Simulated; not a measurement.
cubic perovskite BaTiO3, (001) cell, strained to SrVO3 (BaTiO3 held in this type, which need not be the stable form; untilted and non-polar, as the cell's symmetry holds it, where a distortion can lie lower; ending in P4/mmm with a mean c/a of 1.08, so no longer cubic; held in plane at the lattice of SrVO3): strain -4.01 and -4.01 % in plane, +3.31 % along the normal after relaxing.

```
CELL_PARAMETERS angstrom
      3.85821     0.00000     0.00000
      0.00000     3.85821     0.00000
      0.00000     0.00000     4.15252
ATOMIC_POSITIONS crystal
  Ba 0.00000 0.00000 0.00000
  O  0.50000 0.50000 0.00000
  Ti 0.50000 0.50000 0.50000
  O  0.50000 0.00000 0.50000
  O  0.00000 0.50000 0.50000
```

Values marked by level come from PBE (plane waves to 420 eV, PAW); r2SCAN (plane waves to 500 eV, PAW); HSE06 (plane waves to 420 eV, PAW). Geometries and values that name no level are of the first. Spin–orbit coupling is left out; the runs are not spin-polarised; PBE gaps are too small against experiment. Its k-point mesh 8×8×8, Fermi–Dirac width 0.01 eV. HSE06 ran on meshes of its own (5×5×5); its edges and gaps are taken over the mesh and over extra points off it, mostly where PBE has its edges.

All levels ran on one geometry.

| level | mesh | gap (eV) | valence edge over the mean potential (eV) | conduction edge (eV) |
|---|---|---|---|---|
| PBE | 8×8×8 | 1.73 | 5.12 | 6.85 |
| r2SCAN | 8×8×8 | 2.09 | 4.80 | 6.89 |
| HSE06 | 5×5×5 | 3.16 | 4.07 | 7.23 |
